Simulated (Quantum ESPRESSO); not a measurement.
Input and output of a self-consistent single point for PbO2 (P1, 6 atoms in the cell) (Quantum ESPRESSO).

Computed with PBE, GBRV 1.5 ultrasoft (PBE) pseudopotentials (plane waves; Quantum ESPRESSO).

The change in words: atoms moved at random. Reference geometry:
```
PbO2
1.0
    4.96000     0.00000     0.00000
    0.00000     4.96000     0.00000
    0.00000     0.00000     3.39000
Pb O
2 4
Direct
  0.00000   0.00000   0.00000
  0.50000   0.50000   0.50000
  0.30700   0.30700   0.00000
  0.80700   0.19300   0.50000
  0.19300   0.80700   0.50000
  0.69300   0.69300   0.00000
```

Reference input (self-consistent single point, DFT, PBE, plane waves, GBRV 1.5 ultrasoft (PBE) pseudopotentials): ecutwfc = 40 Ry; ecutrho = 200 Ry; occupations = smearing; smearing = gaussian; degauss = 0.0073499 Ry; potentials = {Pb: pb_pbe_v1.uspp.F.UPF, O: o_pbe_v1.2.uspp.F.UPF}; K_POINTS = automatic 5 5 7 0 0 0; conv_thr = 1e-10 Ry; mixing_beta = 0.5. This run's input differs from it in these lines:

```diff
@@ -9,5 +9,3 @@
 &system
-   ibrav = 6
-   A = 4.9600000000
-   C = 3.3900000000
+   ibrav = 0
    nat = 6
@@ -28,10 +26,14 @@
 ATOMIC_POSITIONS angstrom
-Pb    0.0000000000    0.0000000000    0.0000000000
-Pb    2.4800000000    2.4800000000    1.6950000000
-O     1.5227200000    1.5227200000    0.0000000000
-O     4.0027200000    0.9572800000    1.6950000000
-O     0.9572800000    4.0027200000    1.6950000000
-O     3.4372800000    3.4372800000    0.0000000000
+Pb   -0.0066067200    0.0112195200    0.0074681700
+Pb    2.4860512000    2.4757195200    1.6697309400
+O     1.5139804800    1.5051864000    0.0523992300
+O     4.0752748800    0.9942220800    1.6239252600
+O     0.9220739200    3.9659118400    1.7448974100
+O     3.4092212800    3.4477356800   -0.0134210100
 K_POINTS automatic
 5 5 7  0 0 0
+CELL_PARAMETERS angstrom
+   4.9600000000     0.0000000000     0.0000000000
+   0.0000000000     4.9600000000     0.0000000000
+   0.0000000000     0.0000000000     3.3900000000
```

Log, with long lists cut:

```
     Self-consistent Calculation

     iteration #  1     ecut=    40.00 Ry     beta= 0.50

     negative rho (up, down):  2.932E-02 0.000E+00

     total energy              =    -456.69256771 Ry
     estimated scf accuracy    <       1.60347853 Ry

     iteration #  2     ecut=    40.00 Ry     beta= 0.50

     negative rho (up, down):  3.089E-02 0.000E+00

     total energy              =    -457.20142836 Ry
     estimated scf accuracy    <       0.45634194 Ry

     iteration #  3     ecut=    40.00 Ry     beta= 0.50

     negative rho (up, down):  3.180E-02 0.000E+00

     total energy              =    -457.26882588 Ry
     estimated scf accuracy    <       0.01386417 Ry

   [... 8 blocks of this kind left out ...]

     iteration # 12     ecut=    40.00 Ry     beta= 0.50

     negative rho (up, down):  3.194E-02 0.000E+00

     total energy              =    -457.27188223 Ry
     estimated scf accuracy    <          4.3E-10 Ry

     iteration # 13     ecut=    40.00 Ry     beta= 0.50

     negative rho (up, down):  3.194E-02 0.000E+00
     End of self-consistent calculation

     the Fermi energy is     8.4936 ev

!    total energy              =    -457.27188223 Ry
     estimated scf accuracy    <          8.1E-11 Ry
     smearing contrib. (-TS)   =      -0.00006558 Ry
     internal energy E=F+TS    =    -457.27181665 Ry

     convergence has been achieved in  13 iterations

     negative rho (up, down):  3.194E-02 0.000E+00

     Forces acting on atoms (cartesian axes, Ry/au):

     atom    1 type  1   force =     0.00838080   -0.02233657   -0.01616209
     atom    2 type  1   force =    -0.00551510   -0.00137991    0.02547902
     atom    3 type  2   force =     0.01299612    0.00374814   -0.02578085
     atom    4 type  2   force =    -0.02086203    0.01386575    0.03300641
     atom    5 type  2   force =     0.00163749   -0.00009755   -0.01125948
   [... lines left out ...]
     Total force =     0.065449     Total SCF correction =     0.000037
   [... lines left out ...]

     negative rho (up, down):  3.194E-02 0.000E+00
          total   stress  (Ry/bohr**3)                   (kbar)     P=       86.42
   0.00055288   0.00001982  -0.00003690           81.33        2.92       -5.43
   0.00001982   0.00054158   0.00009668            2.92       79.67       14.22
  -0.00003690   0.00009668   0.00066788           -5.43       14.22       98.25

   JOB DONE.
```

The run converged in 13 iterations. Against the reference run the free energy goes up by 13.9 meV/atom, the pressure goes from 8.14 to 8.64 GPa and the largest force goes from 0.029 to 1.065 eV/Å.

The starting cell has typed, rounded lattice constants, without a prior relaxation at this level. For this run, on top of that: atoms moved at random. With a pressure of about 9 GPa the cell is away from its equilibrium volume at this level. Forces in this geometry exceed 1 eV/Å. The run gives no clean gap (levels at the Fermi energy touch, overlap or are partly filled at this smearing), which alone does not show that the compound is a metal.

Cost on one core of a shared machine: roughly 4 min.
